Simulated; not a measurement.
Start of a relaxation of (InSb)10/(AgI)2 zinc blende (110) superlattice on InSb (AgI held in this type, which need not be the stable form) (the substrate's cell is 0.3 % off cubic on its mesh, so the two in-plane strains differ):

```xyz
24
Lattice="4.6965 0.0000 0.0000 0.0000 6.6248 0.0000 0.0000 0.0000 28.1909" Properties=species:S:1:pos:R:3 pbc="T T T"
In     0.0000     0.0000     0.0000
Sb     2.3482     1.6562     0.0000
In     2.3482     3.3124     2.3482
Sb     0.0000     4.9686     2.3482
In     0.0000     0.0000     4.6965
Sb     2.3482     1.6562     4.6965
In     2.3482     3.3124     7.0447
Sb     0.0000     4.9686     7.0447
In     0.0000     0.0000     9.3929
Sb     2.3482     1.6562     9.3929
In     2.3482     3.3124    11.7412
Sb     0.0000     4.9686    11.7412
In     0.0000     0.0000    14.0894
Sb     2.3482     1.6562    14.0894
In     2.3482     3.3124    16.4376
Sb     0.0000     4.9686    16.4376
In     0.0000     0.0000    18.7859
Sb     2.3482     1.6562    18.7859
In     2.3482     3.3124    21.1341
Sb     0.0000     4.9686    21.1341
Ag     0.0000     0.0000    23.4854
I      2.3482     1.6562    23.4854
Ag     2.3482     3.3124    25.8396
I      0.0000     4.9686    25.8396
```

The numbers are results of PBE (plane waves to 420 eV, PAW), not measurements. Spin–orbit coupling is left out. Its k-point mesh 7×5×1, Fermi–Dirac width 0.01 eV.

Held fixed: cell quantities a, b, angles; free forces relaxed under 0.02 eV/Å.

Question: What does it relax into, and how much energy is released?

Answer: The energy falls by 0.419 eV, and the end has space group Pmn2_1, which the start had and the run cannot lower.

```xyz
24
Lattice="4.6965 0.0000 0.0000 0.0000 6.6248 0.0000 0.0000 0.0000 28.2809" Properties=species:S:1:pos:R:3 pbc="T T T"
In     0.0000     0.1525     0.2662
Sb     2.3482     1.7226    -0.0997
In     2.3482     3.2105     2.3358
Sb     0.0000     4.8764     2.3980
In     0.0000    -0.0627     4.7336
Sb     2.3482     1.5984     4.7202
In     2.3482     3.2467     7.0710
Sb     0.0000     4.9061     7.0798
In     0.0000    -0.0636     9.4283
Sb     2.3482     1.5962     9.4239
In     2.3482     3.2488    11.7733
Sb     0.0000     4.9085    11.7777
In     0.0000    -0.0657    14.1306
Sb     2.3482     1.5937    14.1218
In     2.3482     3.2497    16.4680
Sb     0.0000     4.9108    16.4814
In     0.0000    -0.1019    18.8658
Sb     2.3482     1.5641    18.8036
In     2.3482     3.4649    20.9354
Sb     0.0000     5.0349    21.3013
Ag     0.0000     0.1238    23.4012
I      2.3482     1.8797    23.5562
Ag     2.3482     3.4362    26.0813
I      0.0000     5.1921    25.9263
```
